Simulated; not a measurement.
Antifluorite K₂O, treated with HSE06 (plane waves, PAW).

Settings: plane-wave cutoff 460 eV, 8×8×8 k mesh, Fermi–Dirac smearing 0.01 eV, scalar-relativistic PAW data made under PBE.

Computed at the level's own relaxed cell.

```
CELL_PARAMETERS angstrom
      0.00000     3.19798     3.19798
      3.19798     0.00000     3.19798
      3.19798     3.19798     0.00000
ATOMIC_POSITIONS crystal
  K  0.25000 0.25000 0.25000
  K  0.75000 0.75000 0.75000
  O  0.00000 0.00000 0.00000
```

Question: List the 11 lowest band energies at Γ above −25 eV (eV, relative to the valence band maximum), grouping those that round alike.

Answer: At Γ: -15.79, -14.11 (×3), -13.39 (×3), -0.49 (×3), 3.09.

Note: the run warned that its exchange threshold was loose for the stress.
